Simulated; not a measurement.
Li2S: response to strain

Base system: Li$_{2}$S in the anti-fluorite structure (space group Fm-3m, No. 225).

```
CELL_PARAMETERS angstrom
      0.00000     2.85283     2.85283
      2.85283     0.00000     2.85283
      2.85283     2.85283     0.00000
ATOMIC_POSITIONS crystal
  Li 0.25000 0.25000 0.25000
  Li 0.75000 0.75000 0.75000
  S  0.00000 0.00000 0.00000
```

Cartesian axes are those of the cell as printed.

Strains are applied to the cell and any free atomic positions relax; under biaxial strain the out-of-plane vector relaxes too.

Level of theory: PBE/PAW, no spin-orbit coupling.

Notes on the quantities. energy relative to the base: free energy F.

| biaxial strain, plane normal [001], relaxed out of plane (%) | energy relative to the base (meV/atom) |
|---|---|
| -3 | 8.6 |
| -2.5 | 5.9 |
| -2 | 3.8 |
| -1.5 | ? |
| -1 | 0.9 |
| -0.5 | 0.2 |
| 0 | 0.0 |

**Question.** Fit ΔE = Aε² + Bε³ (ε in %) to the rows shown and predict the withheld row.

**Answer.** Least squares on the printed values gives A = 0.912 and B = -0.014 meV/atom (largest residual 0.0 meV/atom); this predicts 2.1 meV/atom, and the run gives 2.1 meV/atom, in agreement.

No phonon test of stability was made.
